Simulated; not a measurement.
A set of related cells and their work function (top / bottom face where they differ).

Cell A: a slab of Nb (bcc, Im-3m) cut along (110), 36 atoms, oblique cell of 9.93 × 8.60 Å (69.8 Å²), symmetry Cmme, 6.8 Å thick under 16 Å of vacuum, in-plane vectors held at the crystal's; planes from bottom to top: Nb9 × 4; all atoms within 0.5 Å of the crystal's sites, so no reconstruction; spin state with PBE: run without spin, k-point mesh 5×5×1.
```xyz
36
Lattice="9.9344 0.0000 0.0000 4.9672 7.0247 0.0000 0.0000 0.0000 23.0247" Properties=species:S:1:pos:R:3 pbc="T T T"
Nb     9.9344     2.3416     8.1036
Nb     3.3115     2.3416     8.1036
Nb     6.6229     2.3416     8.1036
Nb    11.5901     4.6831     8.1036
Nb     4.9672     4.6831     8.1036
Nb     8.2787     4.6831     8.1036
Nb     8.2787     0.0000     8.1036
Nb     1.6557     0.0000     8.1036
Nb     4.9672     0.0000     8.1036
Nb     0.0000     0.0000    10.3304
Nb     3.3115     0.0000    10.3304
Nb     6.6229     0.0000    10.3304
Nb     1.6557     2.3416    10.3304
Nb     4.9672     2.3416    10.3304
Nb     8.2787     2.3416    10.3304
Nb     3.3115     4.6831    10.3304
Nb     6.6229     4.6831    10.3304
Nb     9.9344     4.6831    10.3304
Nb     9.9344     2.3416    12.6943
Nb     3.3115     2.3416    12.6943
Nb     6.6229     2.3416    12.6943
Nb    11.5901     4.6831    12.6943
Nb     4.9672     4.6831    12.6943
Nb     8.2787     4.6831    12.6943
Nb     8.2787     0.0000    12.6943
Nb     1.6557     0.0000    12.6943
Nb     4.9672     0.0000    12.6943
Nb     0.0000     0.0000    14.9211
Nb     3.3115     0.0000    14.9211
Nb     6.6229     0.0000    14.9211
Nb     1.6557     2.3416    14.9211
Nb     4.9672     2.3416    14.9211
Nb     8.2787     2.3416    14.9211
Nb     3.3115     4.6831    14.9211
Nb     6.6229     4.6831    14.9211
Nb     9.9344     4.6831    14.9211
```

Cell B: a slab of Nb (bcc, Im-3m) cut along (110), 37 atoms, oblique cell of 9.93 × 8.60 Å (69.8 Å²), symmetry Cmm2, 9.1 Å thick under 16 Å of vacuum, in-plane vectors held at the crystal's; planes from bottom to top: Nb9 × 4 | Sn; added, foreign or displaced atoms, above the top plane: Sn bound to 2 Nb at 2.84 Å; spin state with PBE: run without spin, k-point mesh 5×5×1.
```
CELL_PARAMETERS angstrom
      9.93441     0.00000     0.00000
      4.96720     7.02469     0.00000
      0.00000     0.00000    25.28251
ATOMIC_POSITIONS crystal
  Nb 0.83210 0.33554 0.32051
  Nb 0.16564 0.33565 0.32051
  Nb 0.49887 0.33560 0.32063
  Nb 0.83184 0.66976 0.32037
  Nb 0.16532 0.66947 0.32039
  Nb 0.49847 0.66933 0.32045
  Nb 0.83244 0.00168 0.32040
  Nb 0.16593 0.00136 0.32037
  Nb 0.49928 0.00182 0.32045
  Nb 0.99917 0.00199 0.40875
  Nb 0.33213 0.00212 0.40870
  Nb 0.66557 0.00217 0.40854
  Nb 0.99888 0.33558 0.40811
  Nb 0.33261 0.33567 0.40876
  Nb 0.66514 0.33550 0.40876
  Nb 0.99859 0.66918 0.40874
  Nb 0.33218 0.66899 0.40855
  Nb 0.66562 0.66905 0.40870
  Nb 0.83304 0.33555 0.50146
  Nb 0.16470 0.33564 0.50146
  Nb 0.49888 0.33557 0.50315
  Nb 0.83132 0.67048 0.50176
  Nb 0.16510 0.67111 0.50219
  Nb 0.49718 0.67105 0.50222
  Nb 0.83267 0.00002 0.50219
  Nb 0.16643 0.00070 0.50177
  Nb 0.50057 0.00008 0.50221
  Nb 0.99972 0.00245 0.59058
  Nb 0.33116 0.00259 0.59057
  Nb 0.66660 0.99974 0.59249
  Nb 0.99883 0.33567 0.58999
  Nb 0.32694 0.33573 0.58964
  Nb 0.67084 0.33535 0.58964
  Nb 0.99800 0.66869 0.59059
  Nb 0.33116 0.67140 0.59246
  Nb 0.66668 0.66852 0.59059
  Sn 0.49872 0.33587 0.67946
```

Cell C: a slab of Nb (bcc, Im-3m) cut along (110), 37 atoms, oblique cell of 9.93 × 8.60 Å (69.8 Å²), symmetry P1, 8.6 Å thick under 17 Å of vacuum, in-plane vectors held at the crystal's; planes from bottom to top: Nb9 × 3 | Nb8Sn | Nb; added, foreign or displaced atoms, above the top plane: NbSn bound through Nb to 3 Nb at 2.33–2.89 Å; spin state with PBE: run without spin, k-point mesh 5×5×1.
```
CELL_PARAMETERS angstrom
      9.93441     0.00000     0.00000
      4.96720     7.02469     0.00000
      0.00000     0.00000    25.13198
ATOMIC_POSITIONS crystal
  Nb 0.82877 0.33581 0.32224
  Nb 0.16288 0.33568 0.32293
  Nb 0.49641 0.33566 0.32265
  Nb 0.82679 0.67389 0.32255
  Nb 0.16342 0.66847 0.32286
  Nb 0.49667 0.66941 0.32227
  Nb 0.83033 0.00222 0.32211
  Nb 0.16466 0.99801 0.32262
  Nb 0.49627 0.00319 0.32284
  Nb 0.99655 0.00304 0.41140
  Nb 0.33041 0.00188 0.41195
  Nb 0.66193 0.00447 0.41167
  Nb 0.99764 0.33573 0.40993
  Nb 0.32919 0.33565 0.41272
  Nb 0.66287 0.33569 0.41092
  Nb 0.99655 0.66963 0.41195
  Nb 0.33055 0.66695 0.41167
  Nb 0.66392 0.66840 0.41139
  Nb 0.83980 0.33569 0.50214
  Nb 0.16026 0.33548 0.50491
  Nb 0.49269 0.33568 0.50465
  Nb 0.82805 0.67611 0.50644
  Nb 0.16307 0.66869 0.50573
  Nb 0.49579 0.67063 0.50543
  Nb 0.83097 0.00057 0.50548
  Nb 0.16833 0.99489 0.50651
  Nb 0.49648 0.00223 0.50579
  Nb 0.00427 0.99527 0.59665
  Nb 0.34191 0.98113 0.59468
  Nb 0.65869 0.01074 0.59595
  Nb 0.00553 0.33581 0.59510
  Sn 0.30516 0.33488 0.61188
  Nb 0.68961 0.33551 0.58655
  Nb 0.98846 0.68910 0.59480
  Nb 0.33381 0.65982 0.59589
  Nb 0.66479 0.67552 0.59654
  Nb 0.55487 0.33512 0.66257
```

Computed with an electronic-structure code (plane waves, PAW), its PAW set soft_1, cutoff 420 eV, 500 eV for r2SCAN. The structures are at rest with PBE, within the held lattices; other levels are single points on them. Neutral cells; Fermi-Dirac smearing of at most 0.10 eV in the solids, energies taken to zero width. The lattices are those relaxed with PBE, so at other levels the solids can be strained, which adds to the spread. Larger cells are relaxed from a start prepared with the learned potential CHGNet, on a coarser mesh till forces fall under 0.03 eV/Å, which some starts already meet. No structure search was made; lower ones may exist. Spin-orbit coupling is left out. Values are for these cell sizes. A dispersion term ran beside these levels; it doesn't touch the electrons. Vacuum level less Fermi level; the slabs are metallic.

Give the work function (top / bottom face where they differ) (eV) at the level r2SCAN, cell by cell.


```tsv
system	r2SCAN
A	4.56
B	4.70 / 4.55
C	3.82 / 4.56
```

With r2SCAN the top face's value is lowest for C and highest for B.

And at the other levels?


```tsv
cell	PBE
A	4.48
B	4.57 / 4.47
C	3.83 / 4.48
```

With PBE the top face's value is lowest for C and highest for B.

The program is a code for electronic structure.
